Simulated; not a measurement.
The parent structure is BAs in the zinc blende structure (space group F-43m, No. 216; a = 4.784 Å). Axes: x, y, z lie along the cube axes.

Level of theory: plane-wave PAW DFT at the r2SCAN level (unnamed code 500 eV), no SOC.

For the base:

| Quantity | Value |
|---|---|
| Smallest direct gap | 3.44 eV |
| Shortest interatomic distance | 2.071 Å |
| Lowest conduction-band minimum, above the VBM | 1.38 eV, along ⟨100⟩, about 1.0 Å⁻¹ from Γ |

One thing is altered: tensor shear ε_xy = −0.66 % (engineering shear γ = -0.0132), atoms relaxed at fixed cell.

**Question.** What does the calculation give for the stress after the change?

**Answer.** The stress (xx, yy, zz, yz, xz, xy; compression positive) is (0.03, 0.03, -0.01, 0.00, 0.00, 2.08) GPa.

**Question.** How does this affect the smallest direct gap?

**Answer.** The smallest direct gap falls by 0.16 eV, from 3.44 eV to 3.28 eV.

**Question.** How does this affect the shortest interatomic distance?

**Answer.** The shortest interatomic distance shrinks by 0.006 Å to 2.065 Å.

The cells carry an imposed strain or load. Stability against distortions was not tested.
